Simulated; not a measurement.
For cubic perovskite CsPbI3 (cubic high-temperature phase), PBE (plane waves, PAW) gives:

| Item | Value |
|---|---|
| equilibrium lattice constant a | 6.397 Å |
| bulk modulus B0 | 14.8 GPa |
| cohesive energy | 2.54 eV/atom |
| band gap at the measured cell | 1.33 eV |
| formation enthalpy | -1.018 eV/atom |

Q: What does r²SCAN (plane waves, PAW) give for the same quantities?

A: 
- lattice constant a: 6.339 Å (shrinks by 0.9 %)
- bulk modulus: 16.7 GPa (rises by 13 %)
- cohesive energy: 2.62 eV/atom (increases by 0.08 eV/atom)
- band gap at the measured cell: 1.63 eV (rises by 0.30 eV)
- formation enthalpy: -1.168 eV/atom (moves by -0.150 eV/atom)

Changes are worked out from the printed values.

Unless a cell is named, each level is at its own relaxed cell (PBE 52.36, r²SCAN 50.93 Å³/atom).

Levels without +SOC leave out spin–orbit coupling, which shifts energies and cells of such heavy elements.

Levels without +SOC have no spin–orbit coupling; where heavier elements are present it shifts gaps, mostly down, and can invert bands. Density-functional gaps are differences of (generalised) Kohn–Sham levels.

Caveats: an element that serves as reference relaxed to a cell well above its measured volume (PBE); the relaxation could not lower the start's symmetry, so the cell can be a saddle point above a distorted one (PBE, r²SCAN). The program's density-functional and Hartree–Fock values are scalar-relativistic unless marked +SOC, with PAW data made under PBE.
